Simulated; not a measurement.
The starting structures come from a database of crystals and need not be the phases stable at ambient conditions.

## Evanescent states of LiF (P6_3mc, wurtzite, not sure to be the ambient phase, 4 atoms a cell, 9.8 Å³ an atom) along the normal of (110)

Computed with r2SCAN (plane waves, PAW).

The gap is the functional's own. No spin-orbit coupling. Mid-gap values are interpolated on the energy grid.

Energies count from the valence-band top; κ is the least over a 6×6 mesh across the current.

```json
[
 {"E (eV)": "0.20", "κ (1/Å)": "0.321", "where": "Γ"},
 {"E (eV)": "0.58", "κ (1/Å)": "0.437", "where": "Γ"},
 {"E (eV)": "0.97", "κ (1/Å)": "0.512", "where": "Γ"},
 {"E (eV)": "1.36", "κ (1/Å)": "0.566", "where": "Γ"},
 {"E (eV)": "1.75", "κ (1/Å)": "0.607", "where": "Γ"},
 {"E (eV)": "2.15", "κ (1/Å)": "0.638", "where": "Γ"},
 {"E (eV)": "2.54", "κ (1/Å)": "0.661", "where": "Γ"},
 {"E (eV)": "2.92", "κ (1/Å)": "0.678", "where": "Γ"},
 {"E (eV)": "3.31", "κ (1/Å)": "0.690", "where": "Γ"},
 {"E (eV)": "3.71", "κ (1/Å)": "0.696", "where": "Γ"},
 {"E (eV)": "4.09", "κ (1/Å)": "0.698", "where": "Γ"},
 {"E (eV)": "4.49", "κ (1/Å)": "0.695", "where": "Γ"},
 {"E (eV)": "4.88", "κ (1/Å)": "0.688", "where": "Γ"},
 {"E (eV)": "5.26", "κ (1/Å)": "0.675", "where": "Γ"},
 {"E (eV)": "5.66", "κ (1/Å)": "0.657", "where": "Γ"},
 {"E (eV)": "6.04", "κ (1/Å)": "0.633", "where": "Γ"},
 {"E (eV)": "6.43", "κ (1/Å)": "0.602", "where": "Γ"},
 {"E (eV)": "6.83", "κ (1/Å)": "0.563", "where": "Γ"},
 {"E (eV)": "7.21", "κ (1/Å)": "0.514", "where": "Γ"},
 {"E (eV)": "7.61", "κ (1/Å)": "0.450", "where": "Γ"},
 {"E (eV)": "8.00", "κ (1/Å)": "0.366", "where": "Γ"},
 {"E (eV)": "8.38", "κ (1/Å)": "0.240", "where": "Γ"}
]
```

**Question.** How thick must the barrier be to attenuate the transmission by 10^4 when the electrodes' Fermi level lies at 8.00 eV, and what attenuation does that film give at 2.15 eV?

**Answer.** d = 4 ln 10 / (2 × 0.366) = 12.6 Å. At 2.15 eV it gives 4 × 0.638/0.366 = 7.0 decades.
